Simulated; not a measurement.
Results of PBEsol (plane waves, PAW) for SnSe (Cmcm, No. 63, 4 atoms in the cell; start COD 9008296; the formula has other measured phases).

The input as run:

Input:
```yaml
crystal:
  lattice:
    - [2.0930868679, -5.7246122266, 0.0]
    - [2.0930868679, 5.7246122266, 0.0]
    - [0.0, 0.0, 4.1726207011]
  atoms:
    - { symbol: Sn, position: [0.8772205899, 0.1227794101, 0.25] }
    - { symbol: Sn, position: [0.1227794101, 0.8772205899, 0.75] }
    - { symbol: Se, position: [0.6412574659, 0.3587425341, 0.25] }
    - { symbol: Se, position: [0.3587425341, 0.6412574659, 0.75] }
basis:
  ecutwfc: 520
  ecutrho_ratio: 4
  xc_grid: 2
kpoints:
  mp_grid: { grid: [8, 8, 8] }
hamiltonian:
  xc: pbesol
  dispersion: none
  pseudopotentials: { paw: { folder: ./paw }, kind: paw }
scf:
  occupations: { method: fermi_dirac, width: 0.01 }
output:
  forces: true
  stress: true
  eigenvalues: true
relax:
  f_tol: 0.004
  escape_saddle: false
  max_steps: 80
  cell: { stress_tol: 0.02, fix: [volume] }
```

Excerpt of the program's output:

```
Relaxation: its limit of steps is 80 (relax.max_steps)
Crystal: 4 atoms, lattice volume = 99.994 Å³
Basis set: ecut = 520 eV, 2681 PW (Γ), exchange–correlation on 96×96×64 points (8 copies of the dense FFT grid, shifted against one another)
Bands: 36, of which v1, the nominal top of the filled ones, is band 30 counted from 1 (29 counted from 0)
Symmetry: 8 space group operations
Space group: Cmcm (ITA 63), of the structure as read, at distance tolerance 4.6e-5 Å
k-points: 105 of 512
Initial density: superposition of atomic densities (chi_scale 0.1, normalization cell, long waves kept (reshape's long-wave potential 0.01 eV rms))
Functional: x = pbesol(κ = 0.804, μ = 0.12345679012345678), c = pbesol(β = 0.046)
SCF iter   1: F=—  HF=-22750.226612 eV  |F-HF|=—  |Δ(HF+E_count)|=         —  Δρ=2.87e-2  dr2=1.10e0
SCF iter   2: F=—  HF=-22749.960698 eV  |F-HF|=—  |Δ(HF+E_count)|=   2.66e-1  Δρ=1.60e-2  dr2=3.18e-1
  ...
SCF 1 converged in 8 iterations: F = -22749.855240 eV  dr2 = 4.33e-8
Crystal: 4 atoms, lattice volume = 99.994 Å³
Basis set: ecut = 520 eV, 2693 PW (Γ), exchange–correlation on 96×96×64 points (8 copies of the dense FFT grid, shifted against one another)
Initial density: handed on by an earlier stage of this run
SCF 2 converged in 6 iterations: F = -22749.853970 eV  dr2 = 2.27e-8
Crystal: 4 atoms, lattice volume = 99.994 Å³
Basis set: ecut = 520 eV, 2689 PW (Γ), exchange–correlation on 96×96×64 points (8 copies of the dense FFT grid, shifted against one another)
SCF 3 converged in 9 iterations: F = -22749.857404 eV  dr2 = 1.17e-12
Crystal: 4 atoms, lattice volume = 99.994 Å³
SCF 4 converged in 4 iterations: F = -22749.857410 eV  dr2 = 5.31e-10
Crystal: 4 atoms, lattice volume = 99.994 Å³
SCF iter   4: F=—  HF=-22749.857411 eV  |F-HF|=—  |Δ(HF+E_count)|=  1.16e-10  Δρ=1.03e-7  dr2=1.26e-11
SCF iter   5: F=-22749.857411 eV  HF=-22749.857411 eV  |F-HF|=0.00e0  |Δ(HF+E_count)|=  7.28e-12  Δρ=2.66e-8  dr2=5.13e-13
SCF 5 converged in 5 iterations: F = -22749.857411 eV  dr2 = 5.13e-13
SCF converged after 5 iterations
Free energy (F): -22749.857411 eV
Internal energy: -22749.857410 eV  (E = F + TS)
E sigma→0 (E₀):  -22749.857410 eV
Fermi energy:    9.843668 eV
--- Forces (eV/Å), atoms counted from 1 ---
  atom   1  Sn     0.00000000    -0.00122390    -0.00000000
  atom   2  Sn    -0.00000000     0.00122390     0.00000000
  atom   3  Se     0.00000000     0.00150653    -0.00000000
  atom   4  Se    -0.00000000    -0.00150653     0.00000000
--- Stress (GPa, compression-positive) ---
        0.876773      -0.000000      -0.000000
       -0.000000       0.905100       0.000000
       -0.000000       0.000000       0.875984
  P = ⅓ Tr σ = 0.8860 GPa (8.860 kbar)
```

The cell is one volume of an energy–volume scan, off the minimum.

The PAW data were made under PBE.

Note: the relaxation could not lower the start's symmetry, so the cell can be a saddle point above a distorted one.
